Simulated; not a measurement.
Structure of molten Ge$_{66}$O$_{120}$ (periodic cell): The frame is taken from the liquid, at a set temperature of 2300 K (mean kinetic temperature of the stretch 2365 K), run with the CHGNet potential and a short-range wall. O atoms were pushed apart under 1.9 Å during the dynamics, to hinder bonds among them. The volume is set by the preparation, not predicted. It is a model cell: composition and starting density were chosen by hand, and all elements were melted together. Formal charges leave 24 electrons over. Levels lie close to the Fermi energy in this frame, and no moments were tried. The stretch lasted under a few ps.

```yaml
crystal:
  lattice:
    - [14.52616, 0.00000, 0.00000]
    - [0.00000, 14.52616, 0.00000]
    - [0.00000, 0.00000, 14.52616]
  atoms:
    - { symbol: Ge, position: [0.26169, 0.16576, 0.10034] }
    - { symbol: Ge, position: [0.79644, 0.97363, 0.01450] }
    - { symbol: Ge, position: [0.40589, 0.29586, 0.69344] }
    - { symbol: Ge, position: [0.44495, 0.33134, 0.01991] }
    - { symbol: Ge, position: [0.28684, 0.68071, 0.46830] }
    - { symbol: Ge, position: [0.11342, 0.59433, 0.61351] }
    - { symbol: Ge, position: [0.28328, 0.37340, 0.86096] }
    - { symbol: Ge, position: [0.82867, 0.89846, 0.84667] }
    - { symbol: Ge, position: [0.60794, 0.62223, 0.69348] }
    - { symbol: Ge, position: [0.55278, 0.36416, 0.76446] }
    - { symbol: Ge, position: [0.05701, 0.95222, 0.91248] }
    - { symbol: Ge, position: [0.00330, 0.25522, 0.65207] }
    - { symbol: Ge, position: [0.43715, 0.87346, 0.39634] }
    - { symbol: Ge, position: [0.85493, 0.14132, 0.25686] }
    - { symbol: Ge, position: [0.43597, 0.28822, 0.25072] }
    - { symbol: Ge, position: [0.41212, 0.44545, 0.53413] }
    - { symbol: Ge, position: [0.73141, 0.98991, 0.67161] }
    - { symbol: Ge, position: [0.93476, 0.25199, 0.42973] }
    - { symbol: Ge, position: [0.73606, 0.48724, 0.80076] }
    - { symbol: Ge, position: [0.90417, 0.39918, 0.76674] }
    - { symbol: Ge, position: [0.30209, 0.76408, 0.31649] }
    - { symbol: Ge, position: [0.60205, 0.19572, 0.33129] }
    - { symbol: Ge, position: [0.74063, 0.71236, 0.81932] }
    - { symbol: Ge, position: [0.92297, 0.65326, 0.47602] }
    - { symbol: Ge, position: [0.02862, 0.57561, 0.81815] }
    - { symbol: Ge, position: [0.03185, 0.74447, 0.10122] }
    - { symbol: Ge, position: [0.22071, 0.50701, 0.01388] }
    - { symbol: Ge, position: [0.42350, 0.50941, 0.29464] }
    - { symbol: Ge, position: [0.79994, 0.26405, 0.07331] }
    - { symbol: Ge, position: [0.03681, 0.57404, 0.02579] }
    - { symbol: Ge, position: [0.81663, 0.85017, 0.49481] }
    - { symbol: Ge, position: [0.18293, 0.16506, 0.89868] }
    - { symbol: Ge, position: [0.31866, 0.24757, 0.46394] }
    - { symbol: Ge, position: [0.19475, 0.42671, 0.49769] }
    - { symbol: Ge, position: [0.34273, 0.95115, 0.58972] }
    - { symbol: Ge, position: [0.73103, 0.48272, 0.14484] }
    - { symbol: Ge, position: [0.69466, 0.95530, 0.22171] }
    - { symbol: Ge, position: [0.93469, 0.24015, 0.90223] }
    - { symbol: Ge, position: [0.46436, 0.72982, 0.58490] }
    - { symbol: Ge, position: [0.12506, 0.31112, 0.04225] }
    - { symbol: Ge, position: [0.53551, 0.83370, 0.79134] }
    - { symbol: Ge, position: [0.34895, 0.97598, 0.21227] }
    - { symbol: Ge, position: [0.54572, 0.98041, 0.09773] }
    - { symbol: Ge, position: [0.05755, 0.41036, 0.35413] }
    - { symbol: Ge, position: [0.25449, 0.82498, 0.82946] }
    - { symbol: Ge, position: [0.41628, 0.79263, 0.96007] }
    - { symbol: Ge, position: [0.74522, 0.50357, 0.44729] }
    - { symbol: Ge, position: [0.18841, 0.04965, 0.46862] }
    - { symbol: Ge, position: [0.14137, 0.71361, 0.94076] }
    - { symbol: Ge, position: [0.63131, 0.97887, 0.90437] }
    - { symbol: Ge, position: [0.72955, 0.28268, 0.46112] }
    - { symbol: Ge, position: [0.84379, 0.68154, 0.11370] }
    - { symbol: Ge, position: [0.37646, 0.62542, 0.15036] }
    - { symbol: Ge, position: [0.67769, 0.72249, 0.50402] }
    - { symbol: Ge, position: [0.93488, 0.94630, 0.16485] }
    - { symbol: Ge, position: [0.20425, 0.17743, 0.68411] }
    - { symbol: Ge, position: [0.58695, 0.40661, 0.30976] }
    - { symbol: Ge, position: [0.72054, 0.99223, 0.41158] }
    - { symbol: Ge, position: [0.36688, 0.96258, 0.77794] }
    - { symbol: Ge, position: [0.65568, 0.72255, 0.03561] }
    - { symbol: Ge, position: [0.92974, 0.09077, 0.79405] }
    - { symbol: Ge, position: [0.13375, 0.95668, 0.25494] }
    - { symbol: Ge, position: [0.97127, 0.58310, 0.25377] }
    - { symbol: Ge, position: [0.62796, 0.45706, 0.95578] }
    - { symbol: Ge, position: [0.61943, 0.12028, 0.57713] }
    - { symbol: Ge, position: [0.59800, 0.17231, 0.00473] }
    - { symbol: O, position: [0.78125, 0.39607, 0.74261] }
    - { symbol: O, position: [0.87194, 0.16594, 0.38755] }
    - { symbol: O, position: [0.77702, 0.19900, 0.17007] }
    - { symbol: O, position: [0.33766, 0.84323, 0.72265] }
    - { symbol: O, position: [0.18814, 0.29852, 0.86078] }
    - { symbol: O, position: [0.11947, 0.46490, 0.59813] }
    - { symbol: O, position: [0.58254, 0.09629, 0.90887] }
    - { symbol: O, position: [0.63881, 0.93814, 0.34223] }
    - { symbol: O, position: [0.36352, 0.30994, 0.11710] }
    - { symbol: O, position: [0.75834, 0.06621, 0.30136] }
    - { symbol: O, position: [0.28291, 0.24391, 0.64885] }
    - { symbol: O, position: [0.61118, 0.89557, 0.16677] }
    - { symbol: O, position: [0.52418, 0.82015, 0.67025] }
    - { symbol: O, position: [0.51679, 0.24832, 0.74536] }
    - { symbol: O, position: [0.85044, 0.33329, 0.47113] }
    - { symbol: O, position: [0.47123, 0.58364, 0.21532] }
    - { symbol: O, position: [0.25278, 0.49455, 0.89911] }
    - { symbol: O, position: [0.11775, 0.59979, 0.73723] }
    - { symbol: O, position: [0.68196, 0.53169, 0.04358] }
    - { symbol: O, position: [0.49029, 0.40888, 0.65508] }
    - { symbol: O, position: [0.04129, 0.68610, 0.85539] }
    - { symbol: O, position: [0.55531, 0.90361, 0.99369] }
    - { symbol: O, position: [0.31062, 0.70570, 0.21292] }
    - { symbol: O, position: [0.92069, 0.26227, 0.04696] }
    - { symbol: O, position: [0.34612, 0.42737, 0.29828] }
    - { symbol: O, position: [0.47640, 0.95781, 0.84168] }
    - { symbol: O, position: [0.68407, 0.68046, 0.61495] }
    - { symbol: O, position: [0.33550, 0.23898, 0.31803] }
    - { symbol: O, position: [0.55431, 0.31103, 0.35551] }
    - { symbol: O, position: [0.22262, 0.39925, 0.07323] }
    - { symbol: O, position: [0.94158, 0.52903, 0.73792] }
    - { symbol: O, position: [0.82848, 0.79141, 0.78894] }
    - { symbol: O, position: [0.04505, 0.04441, 0.81715] }
    - { symbol: O, position: [0.23094, 0.09959, 0.98724] }
    - { symbol: O, position: [0.52248, 0.43934, 0.86501] }
    - { symbol: O, position: [0.99830, 0.45060, 0.26452] }
    - { symbol: O, position: [0.34082, 0.61615, 0.38803] }
    - { symbol: O, position: [0.01351, 0.62241, 0.54493] }
    - { symbol: O, position: [0.64854, 0.90090, 0.79892] }
    - { symbol: O, position: [0.28723, 0.54841, 0.13489] }
    - { symbol: O, position: [0.35936, 0.03554, 0.67928] }
    - { symbol: O, position: [0.77435, 0.39111, 0.10576] }
    - { symbol: O, position: [0.42150, 0.97343, 0.32342] }
    - { symbol: O, position: [0.00850, 0.87759, 0.22985] }
    - { symbol: O, position: [0.54202, 0.74605, 0.49239] }
    - { symbol: O, position: [0.39541, 0.27835, 0.55127] }
    - { symbol: O, position: [0.88780, 0.13880, 0.89826] }
    - { symbol: O, position: [0.83191, 0.94212, 0.41959] }
    - { symbol: O, position: [0.37903, 0.68059, 0.04577] }
    - { symbol: O, position: [0.34909, 0.38582, 0.76150] }
    - { symbol: O, position: [0.62202, 0.71903, 0.77604] }
    - { symbol: O, position: [0.81953, 0.56793, 0.15369] }
    - { symbol: O, position: [0.70713, 0.26321, 0.33318] }
    - { symbol: O, position: [0.45046, 0.76650, 0.84497] }
    - { symbol: O, position: [0.70727, 0.62138, 0.42863] }
    - { symbol: O, position: [0.16017, 0.22596, 0.13687] }
    - { symbol: O, position: [0.25727, 0.87290, 0.26948] }
    - { symbol: O, position: [0.25991, 0.06028, 0.18997] }
    - { symbol: O, position: [0.50701, 0.50087, 0.37911] }
    - { symbol: O, position: [0.78843, 0.86524, 0.63318] }
    - { symbol: O, position: [0.88963, 0.77096, 0.47963] }
    - { symbol: O, position: [0.70606, 0.00609, 0.54235] }
    - { symbol: O, position: [0.22921, 0.94996, 0.52583] }
    - { symbol: O, position: [0.51802, 0.42737, 0.01747] }
    - { symbol: O, position: [0.95223, 0.05993, 0.21091] }
    - { symbol: O, position: [0.92976, 0.35472, 0.87151] }
    - { symbol: O, position: [0.92676, 0.19831, 0.74290] }
    - { symbol: O, position: [0.15952, 0.10146, 0.61606] }
    - { symbol: O, position: [0.74089, 0.03265, 0.11873] }
    - { symbol: O, position: [0.20173, 0.31413, 0.44954] }
    - { symbol: O, position: [0.72923, 0.18877, 0.55984] }
    - { symbol: O, position: [0.71241, 0.81834, 0.45923] }
    - { symbol: O, position: [0.65851, 0.05881, 0.74383] }
    - { symbol: O, position: [0.70607, 0.22966, 0.00865] }
    - { symbol: O, position: [0.84176, 0.99490, 0.72818] }
    - { symbol: O, position: [0.74460, 0.03138, 0.91803] }
    - { symbol: O, position: [0.51666, 0.40635, 0.22220] }
    - { symbol: O, position: [0.21659, 0.11872, 0.79209] }
    - { symbol: O, position: [0.11459, 0.86024, 0.86165] }
    - { symbol: O, position: [0.48797, 0.22931, 0.98766] }
    - { symbol: O, position: [0.67199, 0.47513, 0.25235] }
    - { symbol: O, position: [0.74014, 0.74741, 0.11998] }
    - { symbol: O, position: [0.57428, 0.10096, 0.10285] }
    - { symbol: O, position: [0.61896, 0.50333, 0.73616] }
    - { symbol: O, position: [0.17157, 0.67546, 0.52855] }
    - { symbol: O, position: [0.06793, 0.18695, 0.93455] }
    - { symbol: O, position: [0.25504, 0.13603, 0.48069] }
    - { symbol: O, position: [0.68909, 0.39621, 0.88233] }
    - { symbol: O, position: [0.59871, 0.11558, 0.44381] }
    - { symbol: O, position: [0.13013, 0.78413, 0.07031] }
    - { symbol: O, position: [0.24265, 0.70322, 0.87687] }
    - { symbol: O, position: [0.00330, 0.18696, 0.54324] }
    - { symbol: O, position: [0.35318, 0.31532, 0.94561] }
    - { symbol: O, position: [0.77516, 0.85756, 0.96668] }
    - { symbol: O, position: [0.91180, 0.99170, 0.05240] }
    - { symbol: O, position: [0.26156, 0.80220, 0.42793] }
    - { symbol: O, position: [0.05716, 0.58754, 0.14946] }
    - { symbol: O, position: [0.81847, 0.90156, 0.20084] }
    - { symbol: O, position: [0.02000, 0.28597, 0.35496] }
    - { symbol: O, position: [0.92535, 0.63168, 0.35278] }
    - { symbol: O, position: [0.16851, 0.61566, 0.00906] }
    - { symbol: O, position: [0.48226, 0.61856, 0.65156] }
    - { symbol: O, position: [0.71873, 0.67727, 0.94310] }
    - { symbol: O, position: [0.34965, 0.69166, 0.57414] }
    - { symbol: O, position: [0.95591, 0.69103, 0.01254] }
    - { symbol: O, position: [0.30071, 0.43166, 0.56426] }
    - { symbol: O, position: [0.43356, 0.96371, 0.13256] }
    - { symbol: O, position: [0.84726, 0.53412, 0.49108] }
    - { symbol: O, position: [0.99770, 0.51272, 0.91544] }
    - { symbol: O, position: [0.44682, 0.94545, 0.53430] }
    - { symbol: O, position: [0.42816, 0.77454, 0.33394] }
    - { symbol: O, position: [0.69668, 0.41026, 0.49824] }
    - { symbol: O, position: [0.52549, 0.18249, 0.24489] }
    - { symbol: O, position: [0.96427, 0.36605, 0.67040] }
    - { symbol: O, position: [0.12634, 0.03193, 0.35724] }
    - { symbol: O, position: [0.27813, 0.93076, 0.87063] }
    - { symbol: O, position: [0.12937, 0.48750, 0.39924] }
    - { symbol: O, position: [0.93052, 0.70384, 0.19803] }
    - { symbol: O, position: [0.78929, 0.60649, 0.80858] }
    - { symbol: O, position: [0.09382, 0.23303, 0.71566] }
```

These are PBE, scalar-relativistic without spin-orbit coupling (plane waves to 420 eV, PAW) values and carry that method's errors. Sampling: the zone centre alone; Fermi-Dirac width 0.1 eV; no spin polarisation. One k-point is coarse where levels lie close to the Fermi energy, as here: forces can move by some tenths of an eV/Å on a denser mesh.

Task: What static pressure (without the ions' kinetic part) does the frame have on this sampling and cutoff?

Result: 1.47 GPa

Task: Give the forces on the atoms.

Result: 
```tsv
atom	Fx	Fy	Fz
Ge1	0.23	-0.65	0.64
Ge2	-0.87	-0.20	3.25
Ge3	-1.63	0.42	-2.32
Ge4	-1.71	2.11	1.62
Ge5	-2.18	0.71	3.99
Ge6	0.17	-0.97	-1.46
Ge7	0.54	0.30	1.58
Ge8	2.04	0.47	0.65
Ge9	-3.54	-0.37	-1.17
Ge10	0.21	3.22	0.09
Ge11	-1.05	1.59	0.50
Ge12	-1.67	-2.82	-2.68
Ge13	1.44	2.94	1.53
Ge14	-0.27	-2.62	0.00
Ge15	-2.31	1.27	-0.74
Ge16	4.33	0.50	-0.53
Ge17	0.37	-1.35	-0.37
Ge18	1.38	0.34	4.75
Ge19	-2.13	2.55	-0.26
Ge20	0.12	3.64	-3.31
Ge21	1.34	0.62	-2.69
Ge22	0.96	-1.55	3.62
Ge23	-0.52	1.09	2.61
Ge24	-1.05	-2.74	-0.48
Ge25	-1.87	-1.21	-3.03
Ge26	-5.10	-0.49	4.20
Ge27	4.12	-1.84	3.97
Ge28	0.52	0.26	0.90
Ge29	1.43	2.03	1.12
Ge30	-1.51	-2.00	-0.71
Ge31	-0.64	6.39	5.76
Ge32	-1.02	1.67	-2.08
Ge33	-2.42	-1.08	-2.29
Ge34	-0.24	0.09	2.25
Ge35	-1.80	-0.03	-1.10
Ge36	-2.56	4.15	2.08
Ge37	6.14	1.27	0.25
Ge38	4.84	2.44	3.81
Ge39	1.87	-0.79	2.62
Ge40	-0.53	0.55	1.30
Ge41	0.47	1.16	-1.92
Ge42	-1.30	-0.28	3.63
Ge43	1.20	-1.03	-1.00
Ge44	-1.02	-3.88	-0.45
Ge45	-2.11	-2.64	-2.02
Ge46	-0.82	-0.65	3.13
Ge47	-0.66	2.42	-1.30
Ge48	-4.07	-2.97	0.23
Ge49	-1.72	2.53	-1.96
Ge50	-1.86	1.21	-1.56
Ge51	2.01	0.16	2.20
Ge52	-1.21	0.66	-0.32
Ge53	-0.71	0.64	-1.47
Ge54	-5.33	-6.05	-0.20
Ge55	-3.79	0.99	2.15
Ge56	-4.63	-1.82	3.87
Ge57	2.76	7.15	1.75
Ge58	0.14	2.59	0.72
Ge59	1.10	-0.57	1.75
Ge60	-2.63	0.66	-0.16
Ge61	0.53	-3.86	-1.64
Ge62	0.20	0.43	-0.22
Ge63	0.59	-0.62	-1.39
Ge64	-6.35	1.47	3.33
Ge65	-0.17	0.24	-0.55
Ge66	-1.11	-1.33	-0.84
O67	2.27	-0.79	-1.21
O68	-1.22	-2.23	-3.07
O69	1.36	-0.56	2.56
O70	-1.25	1.53	0.57
O71	0.29	-0.60	0.93
O72	1.13	0.89	-1.83
O73	-0.01	-0.60	0.44
O74	0.44	0.06	-1.34
O75	2.58	-0.93	2.16
O76	-1.28	-0.64	0.16
O77	5.10	3.89	-0.01
O78	-2.28	0.25	-1.16
O79	-1.15	-0.40	-1.08
O80	-1.80	-0.20	-0.20
O81	-0.19	-1.10	-0.76
O82	-0.19	1.45	-1.12
O83	0.34	-1.47	-1.14
O84	1.15	-0.10	-2.16
O85	-1.46	-0.05	-1.24
O86	-0.94	-2.43	0.87
O87	1.19	2.43	2.57
O88	1.64	2.32	-0.56
O89	-1.25	0.96	0.83
O90	-1.54	-0.11	-2.66
O91	-1.65	-2.01	0.25
O92	-1.15	-1.36	-2.08
O93	0.77	-0.88	1.03
O94	1.80	0.39	1.47
O95	-2.93	-4.51	4.08
O96	-1.74	0.00	-1.09
O97	0.11	-1.70	1.76
O98	-1.08	-1.62	0.01
O99	-1.96	-0.55	-0.53
O100	0.48	0.71	0.83
O101	0.83	-0.57	-1.32
O102	-1.70	1.81	-1.43
O103	-0.44	-0.30	-0.78
O104	-0.79	0.15	0.55
O105	-1.22	-0.93	2.49
O106	-1.22	-1.81	-2.11
O107	-0.21	-0.13	0.94
O108	2.97	-7.34	-2.55
O109	-1.21	0.07	-1.04
O110	1.07	-0.49	-1.04
O111	1.01	-0.22	0.00
O112	2.27	0.67	-1.65
O113	-2.77	-3.60	0.77
O114	0.59	0.45	-0.10
O115	1.59	1.47	-2.23
O116	0.21	-0.33	-0.26
O117	0.83	-0.88	0.85
O118	1.19	0.00	0.63
O119	1.48	-0.15	1.44
O120	0.61	-1.25	0.12
O121	-1.04	1.35	0.55
O122	0.26	0.40	-1.39
O123	0.59	1.91	-1.44
O124	0.99	-0.69	-0.28
O125	2.89	-1.36	0.40
O126	-0.49	0.93	-2.46
O127	4.97	-5.30	-0.56
O128	-0.96	0.94	-0.23
O129	1.66	-0.68	0.59
O130	1.20	0.09	2.19
O131	-1.18	2.31	1.61
O132	0.10	-0.37	1.62
O133	-0.56	1.10	-0.73
O134	-1.90	-4.13	-3.79
O135	-0.77	-1.45	-1.42
O136	0.85	0.34	0.53
O137	-0.23	2.65	-1.95
O138	-2.14	1.71	-2.67
O139	1.07	-0.53	-2.58
O140	-1.14	0.27	-1.24
O141	2.26	1.82	1.22
O142	0.27	-0.54	0.49
O143	-4.30	-2.22	-4.49
O144	1.01	-0.37	1.19
O145	2.62	-2.77	-0.90
O146	3.58	-2.79	-0.19
O147	1.53	0.47	0.60
O148	1.88	-0.96	0.61
O149	-0.53	-1.21	0.01
O150	2.96	1.76	0.16
O151	1.01	-1.66	0.66
O152	-1.63	0.87	0.22
O153	5.17	5.46	-0.58
O154	3.50	-1.40	-1.57
O155	0.32	1.23	-3.14
O156	4.16	1.14	-2.89
O157	1.49	2.49	-1.27
O158	-1.66	3.01	-0.52
O159	-1.55	0.86	-1.89
O160	-0.08	1.28	0.20
O161	0.60	-0.76	-1.40
O162	0.49	-2.34	-0.11
O163	-0.62	0.87	1.11
O164	-0.24	-0.32	0.49
O165	1.44	1.91	-0.62
O166	0.38	0.38	1.57
O167	-1.88	0.18	0.51
O168	3.24	1.44	0.17
O169	0.94	0.64	-1.82
O170	0.10	1.03	-0.45
O171	-0.68	-0.61	1.41
O172	-4.03	0.73	-0.04
O173	-0.61	-0.30	-1.23
O174	3.63	1.70	1.20
O175	0.75	-0.41	1.43
O176	-0.29	-0.94	-1.27
O177	-0.49	-0.76	-0.84
O178	-1.78	-2.85	0.08
O179	-1.99	0.45	-1.43
O180	-0.14	0.09	-1.04
O181	0.86	-0.12	2.28
O182	1.92	3.05	0.11
O183	2.25	1.05	1.87
O184	0.74	0.31	-0.72
O185	0.45	-4.02	-1.62
O186	3.24	0.48	1.50
```
(forces in eV/Å)
